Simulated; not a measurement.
Slab thickness and the (111) surface of silicon: the same face, mesh and vacuum, all atoms relaxed in the 1x1 cell under the symmetry of the ideal cut; the real face may buckle or reconstruct. The runs are without spin polarisation, though the half-filled dangling bonds of this face could carry moments.

The numbers are results of PBE (plane waves to 420 eV, PAW), not measurements.

```json
[
 {"atoms": "4", "thickness (Å)": "3.9", "γ (J/m²)": "…", "ionisation potential, top face (eV)": "–", "rough cost": "around 11 core-seconds (rough)"},
 {"atoms": "6", "thickness (Å)": "7.0", "γ (J/m²)": "…", "ionisation potential, top face (eV)": "…", "rough cost": "very roughly 14 core-seconds"},
 {"atoms": "8", "thickness (Å)": "10.0", "γ (J/m²)": "1.56", "ionisation potential, top face (eV)": "4.88", "rough cost": "roughly 19 core-seconds"},
 {"atoms": "10", "thickness (Å)": "13.1", "γ (J/m²)": "1.57", "ionisation potential, top face (eV)": "4.84", "rough cost": "very roughly 40 core-seconds"},
 {"atoms": "12", "thickness (Å)": "16.3", "γ (J/m²)": "1.56", "ionisation potential, top face (eV)": "4.85", "rough cost": "very roughly 40 core-seconds"},
 {"atoms": "14", "thickness (Å)": "19.4", "γ (J/m²)": "1.55", "ionisation potential, top face (eV)": "4.85", "rough cost": "about 50 core-seconds (a rough figure)"},
 {"atoms": "18", "thickness (Å)": "25.7", "γ (J/m²)": "1.55", "ionisation potential, top face (eV)": "4.88", "rough cost": "around 70 core-seconds (rough)"}
]
```

What belongs in the gaps?


- 4, γ (J/m²): 1.26
- 6, γ (J/m²): 1.47
- 6, ionisation potential, top face (eV): 4.80

From which thickness on does the surface energy stay within 0.03 J/m² of the thickest slab's?

from 8 atoms on.
